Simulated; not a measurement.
Thermal properties of AlNi (CsCl type, Pm-3m) at 300 K from quasi-harmonic approximation (plane waves, PAW), for several functionals and conditions. The first row is the reference, at zero pressure.

| run | q mesh / k mesh | V (Å³/atom) | α_L (10⁻⁶/K) | bulk modulus B_T (GPa) | γ | C_P (J/mol/K) |
|---|---|---|---|---|---|---|
| PBEsol | 3×3×3 / 12×12×12 | 11.89 | 13.2 | 162 | 2.02 | 46.5 |
| PBE | 3×3×3 / 12×12×12 | 12.29 | 14.4 | 148 | 2.07 | 47.0 |
| PBEsol, pressure 5 GPa | 3×3×3 / 12×12×12 | 11.55 | ? | ? | 1.93 | 45.7 |

Q: Complete the blanks.

A: 
- PBEsol, pressure 5 GPa, α_L (10⁻⁶/K): 11.3
- PBEsol, pressure 5 GPa, bulk modulus B_T (GPa): 184

The crystal is held in this phase throughout; melting and phase transitions are not modelled. The runs of AlNi (PBE), AlNi (PBEsol) noted for some cells that some bands missed the eigensolver's tolerance; how far this moves their values was not measured.

The PAW data sets were generated under PBE and serve the other functionals too.

The program is a code for electronic structure.
